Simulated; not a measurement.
The parent structure is W in the bcc (W type) structure (space group Im-3m, No. 229; a = 3.184 Å; relaxed with 0.1 eV smearing). Axes: x, y, z lie along the cube axes.

All numbers come from Kohn–Sham DFT with the PBE functional, run with PAW and 420 eV plane waves, no SOC.

For the base:

```
Property  Value
--------  -----
Band gap   zero
```

Now apply this change: the cell is compressed by 1.50 % along z with no lateral relaxation, atoms relaxed at fixed cell.

### Question
What happens to the band gap and stress?

### Answer
The band gap remains zero; the stress (xx, yy, zz, yz, xz, xy; compression positive) is (3.1, 3.1, 8.0, 0.0, 0.0, 0.0) GPa.

The cells carry an imposed strain or load. Stability against distortions was not tested. The final runs are not spin-polarised.
